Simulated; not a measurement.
(InSb)6/(CdTe)14 zinc blende (110) superlattice on InSb (the substrate's cell is 0.3 % off cubic on its mesh, so the two in-plane strains differ)

A (110) superlattice of 6 layers of InSb and 14 of CdTe (both in the zinc blende type), in-plane lattice that of InSb; the cell holds In6Sb6Cd14Te14; the substrate's cell, relaxed on its own mesh, departs from cubic by 0.3 %.

Levels used, each named beside its values: PBE (plane waves to 420 eV, PAW); HSE06 (plane waves to 420 eV, PAW). Geometries and values that name no level are of the first. No spin–orbit coupling; with elements this heavy it can move edges by tenths of an eV. Its k-point mesh 7×5×1, Fermi–Dirac width 0.01 eV. HSE06 ran on meshes of its own (4×3×1); its edges and gaps are taken over the mesh and over extra points off it, mostly where PBE has its edges.

The period is 46.82 Å and the in-plane lattice vector is 4.696 Å. The strain of bulk CdTe held on this lattice, in plane and along the normal is +0.37 and +0.11 %, then -0.18 % and the PBE gap of the superlattice over the mesh and listed points off it is under 0.05 eV, a closing that PBE's small gaps can cause. The HSE06 gap of the superlattice over the mesh and listed points off it is 0.46 eV.

```xyz
40
Lattice="4.6965 0.0000 0.0000 0.0000 6.6248 0.0000 0.0000 0.0000 46.8225" Properties=species:S:1:pos:R:3 pbc="T T T"
In     0.0000    -0.0125     0.0697
Sb     2.3482     1.6140    -0.0447
In     2.3482     3.1969     2.3343
Sb     0.0000     4.8595     2.3389
In     0.0000    -0.0952     4.6781
Sb     2.3482     1.5668     4.6978
In     2.3482     3.2172     7.0485
Sb     0.0000     4.8792     7.0289
In     0.0000    -0.1154     9.3924
Sb     2.3482     1.5471     9.3878
In     2.3482     3.2999    11.6570
Sb     0.0000     4.9264    11.7714
Cd     0.0000    -0.0022    14.0321
Te     2.3482     1.6925    14.0874
Cd     2.3482     3.3820    16.4291
Te     0.0000     5.0272    16.4268
Cd     0.0000     0.0465    18.7725
Te     2.3482     1.6975    18.7505
Cd     2.3482     3.3489    21.0966
Te     0.0000     4.9996    21.0989
Cd     0.0000     0.0311    23.4388
Te     2.3482     1.6816    23.4297
Cd     2.3482     3.3387    25.7701
Te     0.0000     4.9889    25.7705
Cd     0.0000     0.0244    28.1080
Te     2.3482     1.6746    28.1051
Cd     2.3482     3.3368    30.4412
Te     0.0000     4.9870    30.4441
Cd     0.0000     0.0263    32.7791
Te     2.3482     1.6766    32.7787
Cd     2.3482     3.3435    35.1104
Te     0.0000     4.9940    35.1195
Cd     0.0000     0.0365    37.4526
Te     2.3482     1.6872    37.4503
Cd     2.3482     3.3589    39.7767
Te     0.0000     5.0099    39.7986
Cd     0.0000     0.0696    42.1201
Te     2.3482     1.7149    42.1224
Cd     2.3482     3.3102    44.5171
Te     0.0000     5.0049    44.4617
```
